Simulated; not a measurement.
Input and output of a relaxation of the atoms for BeO (P3m1, 4 atoms in the cell).

Level of theory: PBE (plane waves, PAW).

The change in words: one atom moved by 0.15 angstrom; relax: default → atoms; relax.f_tol: default → 0.1 eV/Å. Reference geometry:
```
BeO
1.0
    1.34595    -2.33125     0.00000
    1.34595     2.33125     0.00000
    0.00000     0.00000     4.36686
Be O
2 2
Direct
  0.66667   0.33333   0.50000
  0.33333   0.66667   0.00000
  0.66667   0.33333   0.87800
  0.33333   0.66667   0.37800
```

Reference input (self-consistent single point, DFT, PBE, plane waves, default PAW files): basis.ecutwfc = 420 eV; kpoints.mp_grid.grid = 10 10 6; hamiltonian.xc = pbe; hamiltonian.pseudopotentials = {kind: paw} (the program's default PAW files); scf.occupations.method = fermi_dirac; scf.occupations.width = 0.05 eV. This run's input differs from it in these lines:

```diff
@@ -7,3 +7,3 @@
   atoms:
-    - { symbol: Be, position: [0.666667, 0.333333, 0.500000] }
+    - { symbol: Be, position: [0.666667, 0.333333, 0.534350] }
     - { symbol: Be, position: [0.333333, 0.666667, 0.000000] }
@@ -20,2 +20,4 @@
   occupations: { method: fermi_dirac, width: 0.05 eV }
+relax:
+  f_tol: 0.1
 output:
```

The program printed (abridged):

```
   [... SCF lines of the steps left out ...]
relax step   1: F+E_penalty+E_count = -1326.15550020 eV  Δ(F+E_penalty+E_count) = +0.000e0 eV  max|allowed force component| = 3.594e0 eV/Å  Δτ_max = 0.0000 Å  (6 SCF iters, dr2 threshold 1.00e-4 eV, accepted)
relax step   2: F+E_penalty+E_count = -1326.31533996 eV  Δ(F+E_penalty+E_count) = -1.598e-1 eV  max|allowed force component| = 1.914e0 eV/Å  Δτ_max = 0.0461 Å  (6 SCF iters, dr2 threshold 1.00e-4 eV, accepted)
relax step   3: F+E_penalty+E_count = -1326.39525720 eV  Δ(F+E_penalty+E_count) = -7.992e-2 eV  max|allowed force component| = 1.822e-1 eV/Å  Δτ_max = 0.0575 Å  (6 SCF iters, dr2 threshold 1.00e-4 eV, accepted)
relax step   4: F+E_penalty+E_count = -1326.39827410 eV  Δ(F+E_penalty+E_count) = -3.017e-3 eV  max|allowed force component| = 4.769e-3 eV/Å  Δτ_max = 0.0085 Å  (5 SCF iters, accepted)
the relaxation is at rest under the 6 symmetry operations that the run kept from its start: a minimum is not shown …
Stability not checked: this state was not tested for a lower state beside it, because too few of the mixer's solves of this state at the end of the SCF gave a …
Free energy (F): -1326.398274 eV
Internal energy: -1326.398274 eV  (E = F + TS)
E sigma→0 (E₀):  -1326.398274 eV
Fermi energy:    9.905439 eV
--- Forces (eV/Å), atoms counted from 1 ---
  atom   1  Be     0.00000000     0.00000000     0.00048091
  atom   2  Be     0.00000000     0.00000000    -0.00477490
   [... lines left out ...]
  atoms:
    - { symbol: Be, position: [0.6666666666666666, 0.33333333333333337, 0.5086709274290973] }
    - { symbol: Be, position: [0.33333333333333337, 0.6666666666666666, 0.008717704372257704] }
    - { symbol: O, position: [0.6666666666666666, 0.33333333333333337, 0.8864738799498605] }
    - { symbol: O, position: [0.33333333333333337, 0.6666666666666666, 0.3864874882487843] }
```

The run converged.  The full log also holds: “iter 4 did not close the SCF: its close was put off for the readings that it lacked (scf_convergence_deferred on its scf_iter line)”.

Summary of the result:
```
Item                                                     Result
------------------------------------------------  -------------
Free energy E − TS (on the zero of these files)   -1326.3983 eV
Top of the valence band (on the code's own zero)        6.02 eV
Gap on the k-point mesh                                 7.69 eV
Pressure                                               5.10 GPa
Largest force (vector length)                        0.005 eV/Å
Relaxation steps                                              4
```

The starting cell has typed, rounded lattice constants, without a prior relaxation at this level. Its lattice was rescaled by up to half a per cent. For this run, on top of that: one atom moved by 0.15 angstrom. The relaxation keeps the symmetry of its start, so its end need not be a minimum. The program's pressure includes its estimate of the finite-basis (Pulay) stress. Without the estimate this run gives 4.20 GPa.

Keys are those of the program.
